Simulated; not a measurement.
Starting geometry of a relaxation of a model of amorphous Si15B15N35, as a machine-learned potential (CHGNet) left it. It is a model cell: composition and starting density were chosen by hand, and all elements were melted together.

```
CELL_PARAMETERS angstrom
      9.32322     0.00000     0.00000
      0.00000     9.32322     0.00000
      0.00000     0.00000     9.32322
ATOMIC_POSITIONS crystal
  Si 0.99409 0.35479 0.41400
  Si 0.04657 0.04469 0.45786
  Si 0.74775 0.10764 0.09828
  Si 0.18770 0.13785 0.25272
  Si 0.78655 0.58410 0.32105
  Si 0.68853 0.39030 0.10217
  Si 0.92439 0.30785 0.66116
  Si 0.50402 0.13165 0.22707
  Si 0.66056 0.35660 0.39975
  Si 0.27435 0.39587 0.20236
  Si 0.37954 0.94323 0.46585
  Si 0.72790 0.81018 0.78853
  Si 0.97420 0.73469 0.52601
  Si 0.39654 0.35865 0.92459
  Si 0.49709 0.88740 0.98616
  B  0.44607 0.97191 0.76633
  B  0.84861 0.29035 0.87227
  B  0.52742 0.11605 0.52363
  B  0.29371 0.66656 0.53904
  B  0.15312 0.31696 0.82248
  B  0.36581 0.43861 0.67610
  B  0.49152 0.61714 0.47156
  B  0.01475 0.02154 0.14009
  B  0.85221 0.89378 0.95310
  B  0.25258 0.08291 0.95997
  B  0.11792 0.51710 0.63529
  B  0.45120 0.56385 0.04598
  B  0.61142 0.31413 0.68930
  B  0.90737 0.88235 0.68530
  B  0.68065 0.67670 0.05345
  N  0.56111 0.87551 0.80686
  N  0.83800 0.74072 0.66296
  N  0.51748 0.70732 0.05077
  N  0.38882 0.54327 0.56636
  N  0.75768 0.31369 0.74414
  N  0.77435 0.75784 0.96085
  N  0.25894 0.23652 0.90355
  N  0.59866 0.25426 0.54123
  N  0.21501 0.42868 0.72590
  N  0.79299 0.26638 0.01366
  N  0.22900 0.03419 0.41122
  N  0.39727 0.75683 0.45995
  N  0.99964 0.29464 0.82811
  N  0.47713 0.36418 0.75433
  N  0.30194 0.50155 0.04803
  N  0.00204 0.91449 0.57060
  N  0.44183 0.03044 0.62480
  N  0.15595 0.05147 0.07801
  N  0.53709 0.43486 0.01638
  N  0.99133 0.45663 0.57665
  N  0.83153 0.40424 0.35255
  N  0.12822 0.33775 0.29061
  N  0.74218 0.56419 0.14083
  N  0.97605 0.20090 0.52379
  N  0.35566 0.98033 0.89870
  N  0.57978 0.02628 0.09023
  N  0.90517 0.70182 0.36825
  N  0.35114 0.22620 0.20256
  N  0.00705 0.07071 0.28200
  N  0.61177 0.54636 0.40732
  N  0.14746 0.66172 0.58161
  N  0.88010 0.98328 0.07703
  N  0.64191 0.25646 0.23703
  N  0.51631 0.04339 0.38600
  N  0.86039 0.95560 0.81269
```

Calculation: PBE, scalar-relativistic without spin-orbit coupling (plane waves to 420 eV, PAW). Sampling: the zone centre alone; Fermi-Dirac width 0.02 eV; no spin polarisation. The cell may change its shape at fixed volume.

Bonds are counted up to Si-Si 2.60 Å, Si-B 2.28 Å, Si-N 2.32 Å, B-B 1.97 Å, B-N 1.76 Å, N-N 1.70 Å. Two cations that share two anions don't count as bonded, nor two that share one unless they lie closer than Si-Si 2.38 Å, Si-B 2.09 Å, B-B 1.80 Å.

**Question.** What does the relaxation do?

**Answer.** The energy falls by 42 meV/atom in 18 steps, and the largest force component goes from 1.66 to 0.016 eV/Å. Self-consistency was reached. Stress components of up to 0.8 GPa stay. Mean coordination at one set of cut-offs (metal atoms count anions alone where O, N, F or Cl are present): Si 4.00 to 4.13, B 3.00 to 3.00, N 3.00 to 3.06. A later run seeded with moments lost them.

**Question.** How do the atoms move (Å, apart from the cell's own change and a common shift)?

**Answer.** 
| atom | dx | dy | dz |
|---|---|---|---|
| Si10 | -0.37 | -0.20 | -0.64 |
| N37 | -0.17 | 0.35 | 0.39 |
| N61 | -0.04 | -0.20 | -0.32 |
| Si13 | -0.13 | -0.27 | -0.11 |
| N55 | 0.09 | 0.25 | 0.04 |
| B26 | -0.02 | -0.14 | -0.20 |
| N45 | 0.02 | 0.22 | -0.05 |
| N39 | -0.09 | -0.14 | -0.13 |
| B25 | -0.01 | 0.17 | 0.12 |
| N46 | -0.02 | -0.18 | -0.10 |
| N52 | -0.07 | 0.03 | -0.19 |
| N65 | 0.18 | -0.06 | 0.07 |
| N31 | 0.12 | 0.15 | 0.02 |
| Si14 | 0.07 | 0.18 | 0.03 |
| Si15 | 0.11 | 0.16 | -0.02 |
| N62 | 0.11 | -0.11 | 0.10 |
| Si12 | 0.14 | 0.06 | 0.08 |
| N50 | -0.09 | 0.08 | -0.12 |
| B20 | -0.11 | 0.11 | 0.05 |
| B16 | 0.06 | 0.15 | 0.01 |
| B27 | -0.02 | 0.14 | 0.07 |
| N38 | 0.12 | -0.08 | 0.08 |
| Si2 | -0.02 | -0.14 | -0.06 |
| B24 | 0.12 | -0.04 | 0.09 |
| B29 | 0.14 | -0.06 | 0.02 |
| N36 | -0.06 | 0.11 | 0.09 |
| N58 | -0.03 | -0.05 | -0.13 |
| N57 | -0.11 | -0.01 | -0.09 |
| B21 | -0.06 | -0.12 | -0.02 |
| N54 | 0.13 | -0.01 | 0.00 |
| Si9 | 0.08 | -0.07 | 0.06 |
| N42 | -0.01 | 0.01 | 0.12 |
| B30 | -0.04 | 0.09 | 0.08 |
| Si3 | 0.05 | -0.04 | 0.11 |
| N41 | -0.02 | -0.08 | -0.09 |
| B22 | -0.01 | -0.04 | 0.12 |
| N33 | 0.01 | 0.11 | 0.04 |
| N51 | 0.01 | -0.11 | -0.02 |
| B28 | 0.06 | -0.07 | 0.06 |
| N47 | -0.08 | 0.07 | 0.00 |
| N32 | 0.08 | -0.06 | 0.05 |
| N44 | -0.04 | -0.09 | 0.04 |
| N34 | 0.01 | -0.09 | 0.05 |
| B19 | -0.03 | -0.07 | -0.06 |
| N43 | -0.05 | 0.04 | -0.06 |
| N56 | 0.08 | 0.02 | 0.02 |
| N35 | 0.01 | -0.07 | 0.05 |
| Si1 | -0.01 | -0.04 | -0.08 |
| Si11 | 0.00 | 0.07 | 0.05 |
| N64 | -0.05 | 0.06 | 0.02 |
| N53 | -0.06 | 0.01 | 0.05 |
| N48 | 0.02 | 0.02 | 0.07 |
| N60 | 0.02 | -0.03 | 0.06 |
| B17 | -0.02 | -0.07 | 0.02 |
| N40 | 0.01 | -0.06 | 0.02 |
| Si8 | 0.01 | 0.06 | 0.02 |
| Si5 | -0.05 | -0.02 | -0.01 |
| N49 | 0.02 | 0.04 | 0.03 |
| N59 | -0.04 | 0.01 | 0.03 |
| B23 | 0.03 | 0.00 | 0.04 |
| Si6 | -0.02 | 0.03 | 0.03 |
| Si4 | -0.01 | -0.04 | 0.00 |
| Si7 | 0.01 | 0.02 | -0.03 |
| N63 | 0.01 | -0.01 | 0.03 |
| B18 | -0.01 | 0.02 | 0.02 |
